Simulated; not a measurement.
# Li under a change: uniaxial strain ε_zz = −2.50 %

Base system: Li in the bcc (W type) structure (space group Im-3m, No. 229; a = 3.435 Å; relaxed with 0.1 eV smearing). Axes: x, y, z lie along the cube axes.

One thing is altered: uniaxial strain ε_zz = −2.50 %, all other strain components held at zero, atoms relaxed at fixed cell.

Computed with plane-wave PAW DFT at the PBE level (unnamed code 420 eV), scalar-relativistic without spin-orbit coupling. Γ-centred 27×27×27 mesh, Fermi–Dirac width 0.1 eV.

```tsv
quantity	base	changed	shift
volume per atom	20.27 Å³	19.76 Å³	-0.51 Å³
space group	Im-3m (No. 229)	I4/mmm (No. 139)	–
shortest interatomic distance	2.975 Å	2.950 Å	-0.025 Å
energy relative to the base (free energy F)	0 meV/atom	+0.6 meV/atom	+0.6 meV/atom
band gap	zero	zero	–
stress (xx, yy, zz, yz, xz, xy; compression positive)	–	(0.4, 0.4, 0.4, 0.0, 0.0, 0.0) GPa	–
```

Cost of the whole job for the changed cell (relaxation, final SCF and bands): roughly 12 core-seconds.

No phonon test of stability was made.
